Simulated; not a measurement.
Input and output of a self-consistent single point for BiSb (R3m, 2 atoms in the cell) (unnamed code).

Method: PBEsol, default PAW files made with PBE (plane waves; the unnamed code).

The change in words: lattice scaled by 0.98; kpoints.mp_grid.grid: 7 7 7 → 3 3 3. Reference geometry:
```xyz
2
Lattice="2.2152 1.2789 3.9553 -2.2152 1.2789 3.9553 0.0000 -2.5579 3.9553" Properties=species:S:1:pos:R:3 pbc="T T T"
Sb     0.0000     0.0000     9.1633
Bi     0.0000     0.0000     2.7524
```

Reference input (self-consistent single point, DFT, PBEsol, plane waves, default PAW files made with PBE): basis.ecutwfc = 420 eV; kpoints.mp_grid.grid = 7 7 7; hamiltonian.xc = pbesol; hamiltonian.pseudopotentials = {kind: paw} (the program's default PAW files); scf.occupations.method = fermi_dirac; scf.occupations.width = 0.1 eV. This run's input differs from it in these lines:

Unnamed-code input:
```diff
@@ -3,8 +3,8 @@
   lattice:
-    - [2.21516400, 1.27892500, 3.95527400]
-    - [-2.21516400, 1.27892500, 3.95527400]
-    - [0.00000000, -2.55785000, 3.95527400]
+    - [2.17086100, 1.25334700, 3.87616900]
+    - [-2.17086100, 1.25334700, 3.87616900]
+    - [0.00000000, -2.50669300, 3.87616900]
   atoms:
-    - { symbol: Sb, position_ang: [-0.00000000, 0.00000000, 9.16327425] }
-    - { symbol: Bi, position_ang: [-0.00000000, 0.00000000, 2.75239607] }
+    - { symbol: Sb, position_ang: [-0.00000000, 0.00000077, 8.98000987] }
+    - { symbol: Bi, position_ang: [-0.00000000, 0.00000023, 2.69734848] }
 basis:
@@ -12,3 +12,3 @@
 kpoints:
-  mp_grid: { grid: [7, 7, 7] }
+  mp_grid: { grid: [3, 3, 3] }
 hamiltonian:
```

Log, with long lists cut:

```
SCF iter   1: F=—  HF=-18650.187210 eV  |F-HF|=—  |Δ(HF+E_count)|=         —  Δρ=3.91e-3  dr2=1.48e-2  ethr=1.77e-3  ⟨swp⟩=6.2  Hψ=582  notcnv=0
all-band conjugate gradients solve this SCF's bands
preconditioner: auto → none
SCF iter   2: F=—  HF=-18650.180797 eV  |F-HF|=—  |Δ(HF+E_count)|=   6.41e-3  Δρ=1.91e-3  dr2=1.80e-3  ethr=4.95e-5  ⟨swp⟩=2.2  Hψ=254  notcnv=0
SCF iter   3: F=—  HF=-18650.180505 eV  |F-HF|=—  |Δ(HF+E_count)|=   2.92e-4  Δρ=6.57e-4  dr2=2.36e-4  ethr=6.01e-6  ⟨swp⟩=2.5  Hψ=202  notcnv=0
SCF iter   4: F=—  HF=-18650.180503 eV  |F-HF|=—  |Δ(HF+E_count)|=   2.28e-6  Δρ=1.38e-4  dr2=6.30e-6  ethr=7.87e-7  ⟨swp⟩=2.0  Hψ=133  notcnv=0
SCF iter   5: F=—  HF=-18650.180523 eV  |F-HF|=—  |Δ(HF+E_count)|=   1.98e-5  Δρ=3.26e-5  dr2=5.06e-7  ethr=2.10e-8  ⟨swp⟩=2.0  Hψ=205  notcnv=0
SCF iter   6: F=-18650.180523 eV  HF=-18650.180523 eV  |F-HF|=5.89e-8  |Δ(HF+E_count)|=   4.30e-9  Δρ=1.13e-5  dr2=3.08e-8  ethr=3.33e-10  ⟨swp⟩=7.5  Hψ=634  notcnv=0
SCF 1 converged in 6 iterations: F = -18650.180523 eV  dr2 = 3.08e-8
Free energy (F): -18650.180523 eV
Internal energy: -18650.179970 eV  (E = F + TS)
E sigma→0 (E₀):  -18650.180246 eV
Entropy (-TS):   -0.000553 eV (-0.277 meV/atom)
Fermi energy:    10.099825 eV
--- Forces (eV/Å), atoms counted from 1 ---
  atom   1  Sb    -0.00000000    -0.00000002    -0.52314377
  atom   2  Bi     0.00000000     0.00000002     0.52312884
--- Stress (GPa, compression-positive) ---
        4.611078      -0.000000       0.000000
        0.000000       4.611078      -0.000000
       -0.000000      -0.000000       0.815115
  P = ⅓ Tr σ = 3.3458 GPa (33.458 kbar)
  The stress holds the Pulay correction. Without it, at fixed plane waves, as pw.x and ABINIT print it: P = 3.3137 GPa
```

The run converged in 6 iterations. Against the reference run the free energy drops by 47.3 meV/atom, the pressure goes from -0.27 to 3.35 GPa and the largest force goes from 0.389 to 0.523 eV/Å. The drop in energy is an artefact of the coarse 3 × 3 × 3 mesh: the reference cell is close to zero pressure, so compressing it at a fixed, dense mesh would raise the energy. The pressure and forces also mix the effects of compression and mesh.

The starting cell comes from a database of computed structures (which also holds hypothetical and non-ambient phases and stackings), without a prior relaxation at this level. Its lattice was rescaled by up to half a per cent. One atom was moved a little off its site on purpose. For this run, on top of that: lattice scaled by 0.98. With a pressure of about 3 GPa the cell is away from its equilibrium volume at this level. The unnamed code's pressure includes its estimate of the finite-basis (Pulay) stress.
